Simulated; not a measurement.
# Electron-phonon data for In under load (space group I4/mmm)

```xyz
1
Lattice="-1.6232 1.6232 2.0815 1.6232 -1.6232 2.0815 1.6232 1.6232 -2.0815" Properties=species:S:1:pos:R:3 pbc="T T T"
In     0.0000     0.0000     0.0000
```

Computed with PBEsol, DFPT electron-phonon coupling, linearised Boltzmann equation (plane waves, PAW, scalar-relativistic). Condition of this run: hydrostatic pressure 10 GPa (the target of the relaxation). Cell: relaxed with this functional, without spin-orbit coupling, then loaded as said. This cell is flattened along c relative to fcc (c/a below √2), whereas real indium is elongated along c, so the values, and above all their anisotropy, belong to a hypothetical distortion and not to indium's observed structure.

- resistivity at 300 K = 4.0 (x), 4.0 (y), 4.3 (z) μΩ·cm
- resistivity at 77 K = 0.87 (x), 0.87 (y), 0.92 (z) μΩ·cm
- electron mean free path at 300 K (weighted by the current that each state carries) = 15.4 (x), 15.4 (y), 15.8 (z) nm
- resistivity times mean free path for one path shared by all states (from the Fermi surface's area) = 5.8 (x), 5.8 (y), 6.5 (z) ×10⁻¹⁶ Ω·m²
- electron-phonon coupling λ = 0.57
- transport coupling λ_tr = 0.51 (x), 0.51 (y), 0.49 (z)
- logarithmic mean phonon energy = 7.7 meV
- density of states at the Fermi level = 0.21 states/(eV·spin·cell)

A metal at this level (no band gap). Only scattering by harmonic phonons is included (no impurities, grain boundaries, electron-electron scattering or thermal expansion). Spin-orbit coupling is left out. The run warned that the eigensolver left some states short of its tolerance. Halving the electron mesh (24x24x24) moves the resistivity by up to 4 % at 300 K, the mean free path by up to 6 %, the coupling by up to 5 %. Smearing 0.20 eV; phonons on a 6x6x6 q mesh, which this run doesn't test and which matters most at low temperature.
